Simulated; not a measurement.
A 48-atom cell of Cl on the Ti site in hcp Ti, charge 0, off equilibrium (a step of a relaxation). All values below come from PBE, PAW (plane waves to 420 eV). 4×4×4 shifted k-points, no spin polarisation. The relaxation began from host sites. No random moves were made, so the site's symmetry is held.

```
48
Lattice="8.816 0.000 0.000 0.000 10.180 0.000 0.000 0.000 9.303" Properties=species:S:1:pos:R:3 pbc="T T T"
Cl     0.000     1.697     1.163
Ti     0.000     3.393     3.489
Ti     1.469     0.848     3.489
Ti     1.469     4.242     1.163
Ti     0.000     1.697     5.814
Ti     0.000     3.393     8.140
Ti     1.469     0.848     8.140
Ti     1.469     4.242     5.814
Ti     0.000     6.787     1.163
Ti     0.000     8.483     3.489
Ti     1.469     5.938     3.489
Ti     1.469     9.331     1.163
Ti     0.000     6.787     5.814
Ti     0.000     8.483     8.140
Ti     1.469     5.938     8.140
Ti     1.469     9.331     5.814
Ti     2.939     1.697     1.163
Ti     2.939     3.393     3.489
Ti     4.408     0.848     3.489
Ti     4.408     4.242     1.163
Ti     2.939     1.697     5.814
Ti     2.939     3.393     8.140
Ti     4.408     0.848     8.140
Ti     4.408     4.242     5.814
Ti     2.939     6.787     1.163
Ti     2.939     8.483     3.489
Ti     4.408     5.938     3.489
Ti     4.408     9.331     1.163
Ti     2.939     6.787     5.814
Ti     2.939     8.483     8.140
Ti     4.408     5.938     8.140
Ti     4.408     9.331     5.814
Ti     5.877     1.697     1.163
Ti     5.877     3.393     3.489
Ti     7.347     0.848     3.489
Ti     7.347     4.242     1.163
Ti     5.877     1.697     5.814
Ti     5.877     3.393     8.140
Ti     7.347     0.848     8.140
Ti     7.347     4.242     5.814
Ti     5.877     6.787     1.163
Ti     5.877     8.483     3.489
Ti     7.347     5.938     3.489
Ti     7.347     9.331     1.163
Ti     5.877     6.787     5.814
Ti     5.877     8.483     8.140
Ti     7.347     5.938     8.140
Ti     7.347     9.331     5.814
```

**Question.** Which atoms (counted from 1) feel the largest forces, and how much energy is released by the end of this relaxation?

**Answer.** 
| atom | Fx | Fy | Fz | size (eV/Å) |
|---|---|---|---|---|
| Ti2 | 0.00 | 0.13 | 0.26 | 0.29 |
| Ti6 | 0.00 | 0.13 | -0.26 | 0.29 |
| Ti7 | 0.11 | -0.08 | -0.26 | 0.29 |
| Ti3 | 0.11 | -0.08 | 0.26 | 0.29 |
| Ti39 | -0.11 | -0.08 | -0.26 | 0.29 |
| Ti35 | -0.11 | -0.08 | 0.26 | 0.29 |
Relaxation lowers the energy by 0.19 eV.
